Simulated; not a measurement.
zinc blende GaP, (001) cell, strained to GaP -2.0% (held in plane at the lattice of GaP strained by -2 %): strain -1.99 and -1.99 % in plane, +1.64 % along the normal after relaxing.

```
CELL_PARAMETERS angstrom
      3.81601     0.00000     0.00000
      0.00000     3.81601     0.00000
      0.00000     0.00000     5.59636
ATOMIC_POSITIONS crystal
  Ga 0.00000 0.00000 0.00000
  P  0.50000 0.00000 0.25000
  Ga 0.50000 0.50000 0.50000
  P  0.00000 0.50000 0.75000
```

Methods: PBE (plane waves to 420 eV, PAW); r2SCAN (plane waves to 500 eV, PAW); PBE with spin-orbit coupling (plane waves to 420 eV, PAW); HSE06 (plane waves to 420 eV, PAW); HSE06 with spin-orbit coupling (plane waves to 420 eV, PAW). Geometries and values that name no level are of the first. Values not marked SOC have no spin–orbit coupling; PBE gaps are too small against experiment. Its k-point mesh 8×8×6, Fermi–Dirac width 0.01 eV. HSE06 ran on meshes of its own (5×5×4, 5×5×3); its edges and gaps are taken over the mesh and over extra points off it, mostly where PBE has its edges.

All levels ran on one geometry.

```csv
level,mesh,gap (eV),valence edge over the mean potential (eV),conduction edge (eV)
PBE,8×8×6,1.43,3.65,5.08
r2SCAN,8×8×6,1.67,3.47,5.14
HSE06,5×5×4,2.10,3.21,5.31
PBE+SOC,8×8×6,1.40,3.67,5.08
HSE06+SOC,5×5×3,2.07,3.24,5.31
```
